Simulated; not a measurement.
The parent structure is Ga2O3 (space group C2/m, No. 12).

```
CELL_PARAMETERS angstrom
      6.22762    -1.54173     0.00000
      6.22762     1.54173     0.00000
     -1.39233     0.00000     5.71032
ATOMIC_POSITIONS crystal
  Ga 0.08991 0.08991 0.79470
  Ga 0.91009 0.91009 0.20530
  Ga 0.65850 0.65850 0.31416
  Ga 0.34150 0.34150 0.68584
  O  0.16349 0.16349 0.10919
  O  0.83651 0.83651 0.89081
  O  0.17371 0.17371 0.56436
  O  0.82629 0.82629 0.43564
  O  0.49603 0.49603 0.25671
  O  0.50397 0.50397 0.74329
```

Cartesian axes are those of the cell as printed.

Computed with PBE, PAW, 420 eV (no spin-orbit coupling).

Base values:

Pressure: 0.00 GPa
Band gap: 2.01 eV
Smallest direct gap: 2.03 eV
Gap character: indirect, k = (0.455, -0.455, -1/2) in the run's primitive reciprocal basis → Γ

One thing is altered: biaxial strain −1.97 %, plane normal [001], relaxed out of plane (Cartesian); in-plane vectors clamped, the third vector and the atoms free.

What happens to the pressure?

The pressure (mean of the normal stresses, compression positive) goes from zero to 4.14 GPa.

Estimate the effect on the band gap.

The band gap rises by 0.17 eV (2.01 eV → 2.18 eV).

What happens to the ratio −ε⊥/ε∥?

The ratio −ε⊥/ε∥ comes out as 0.64.

What does the calculation give for the smallest direct gap after the change?

The smallest direct gap rises by 0.24 eV to 2.27 eV.

Whether these cells are dynamically stable was not tested.
